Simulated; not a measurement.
## The (11-23) surface of hcp Tl in its 1x1 cell, outermost plane spacing 0.65 Å in the ideal cut

All values below come from r2SCAN, at the PBE geometry (plane waves to 500 eV, PAW).

Slab: 17 atoms, 10.4 Å thick at the start (thin: gaps and levels are the slab's own); k 7x5x1, smearing 0.1 eV, dipole-corrected; single point; no symmetry held, on the structure that PBE left; no spin, no spin-orbit, no U.

| Property | Result |
|---|---|
| surface energy (mean of both faces) | 0.38 J/m² |
| work function of the top face | 3.52 eV |
| cost | very roughly 4 core-minutes |
